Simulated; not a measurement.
Start from TiO2 in the rutile structure (space group P4_2/mnm, No. 136).

```xyz
6
Lattice="4.6434 0.0000 0.0000 0.0000 4.6434 0.0000 0.0000 0.0000 2.9638" Properties=species:S:1:pos:R:3 pbc="T T T"
Ti     0.0000     0.0000     0.0000
Ti     2.3217     2.3217     1.4819
O      1.4168     1.4168     0.0000
O      3.7386     0.9049     1.4819
O      0.9049     3.7386     1.4819
O      3.2266     3.2266     0.0000
```

Cartesian axes are those of the cell as printed.

Level of theory: plane-wave PAW DFT at the PBE level (unnamed code 420 eV), scalar-relativistic without spin-orbit coupling.

Strains are applied to the cell and any free atomic positions relax; under biaxial strain the out-of-plane vector relaxes too.

One change was made to it. Results:

```csv
quantity,base,after
band gap,1.86 eV,1.87 eV
electron mass,"0.58 mₑ along c, 1.2 mₑ across (at Γ)","0.57 mₑ out of plane, 1.2 mₑ in plane (at Γ)"
```

Which of these changes matches the shifts?
A. biaxial strain +2.40 %, plane normal [001], relaxed out of plane
B. biaxial strain +0.60 %, plane normal [001], relaxed out of plane
C. biaxial strain +3.00 %, plane normal [001], relaxed out of plane
D. biaxial strain +1.80 %, plane normal [001], relaxed out of plane

B, biaxial strain +0.60 %, plane normal [001], relaxed out of plane. For comparison, the band gap in the other runs: biaxial strain +2.40 %, plane normal [001], relaxed out of plane gives 1.94 eV; biaxial strain +3.00 %, plane normal [001], relaxed out of plane gives 1.96 eV; biaxial strain +1.80 %, plane normal [001], relaxed out of plane gives 1.92 eV.

Masses are band curvatures over ±0.01 Å⁻¹ around the edge. No phonon test of stability was made. The final runs are not spin-polarised.
